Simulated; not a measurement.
## BaS, response to strain

The parent structure is BaS in the rock salt structure (space group Fm-3m, No. 225).

```xyz
2
Lattice="0.0000 3.2144 3.2144 3.2144 0.0000 3.2144 3.2144 3.2144 0.0000" Properties=species:S:1:pos:R:3 pbc="T T T"
Ba     0.0000     0.0000     0.0000
S      3.2144     3.2144     3.2144
```

Cartesian axes are those of the cell as printed.

Strains are applied to the cell and any free atomic positions relax.

The values are results of PBE/PAW, without spin-orbit coupling, not measurements.

Notes on the quantities. energy relative to the base: free energy F; pressure: mean of the normal stresses, compression positive.

```tsv
change	band gap	energy relative to the base	smallest direct gap	pressure	volume per atom
base	2.23 eV	0 meV/atom	2.35 eV	-0.01 GPa	33.21 Å³
tensor shear ε_xy = +0.86 %	2.21 eV	+0.6 meV/atom	2.33 eV	-0.01 GPa	33.21 Å³
tensor shear ε_xy = +0.57 %	2.22 eV	+0.3 meV/atom	2.33 eV	-0.01 GPa	33.21 Å³
tensor shear ε_xy = +2.00 %	2.18 eV	+3.1 meV/atom	2.29 eV	-0.02 GPa	33.20 Å³
tensor shear ε_xy = +0.29 %	2.23 eV	+0.1 meV/atom	2.34 eV	-0.01 GPa	33.21 Å³
tensor shear ε_xy = +1.14 %	2.20 eV	+1.0 meV/atom	2.32 eV	-0.01 GPa	33.21 Å³
tensor shear ε_xy = +1.43 %	2.20 eV	+1.6 meV/atom	2.31 eV	-0.01 GPa	33.21 Å³
tensor shear ε_xy = +1.71 %	2.19 eV	+2.3 meV/atom	2.30 eV	-0.02 GPa	33.20 Å³
```

Whether these cells are dynamically stable was not tested.
